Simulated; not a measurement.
**CH3 on the 1x1 (100) surface of rock-salt TiC (cut with top plane C + Ti), one in a 2x2 cell, started at the site 'hollow C-C-Ti-Ti'**

Host crystal: rock-salt TiC, a metal or without a clear band gap (PBE).

All values below come from r2SCAN, at the PBE geometry (plane waves to 500 eV, PAW).

Model: 36-atom slab, 6.6 Å thick at the start under the adsorbate (thin: gaps and levels are the slab's own), 5x5x1 mesh, Fermi-Dirac 0.1 eV, dipole correction, single point; on the structure that PBE left under its start's symmetry; no spin, no spin-orbit, no U, no dispersion correction. At the end it is bonded to C + 2 Ti. In PBE it is, or lies within 0.03 eV of, the lowest of the starts that converged; the order may differ at this level.

```
Item                                                                                                                                             Result
--------------------------------------------------------------------------------------  ---------------------------------------------------------------
adsorption energy against CH4(g) − ½ H2(g) at the same level                                                                                    0.38 eV
work function of the top face                                                                                                                   3.42 eV
change of the work function                                                                                                                    -1.10 eV
change of the step from the bottom to the top vacuum level, against the clean slab                                                             -1.09 eV
height of the binding atom over the mean of the host atoms within 0.3 Å of the top one                                                          1.640 Å
nearest host atoms of the binding atom                                                                          C at 1.54 Å, Ti at 2.56 Å, Ti at 2.56 Å
note                                                                                    in the relaxation the adsorbate left its starting site by 1.1 Å
cost                                                                                                                      around 4 core-minutes (rough)
```

A negative adsorption energy means that the adsorbate is more stable on the surface than in its reference.
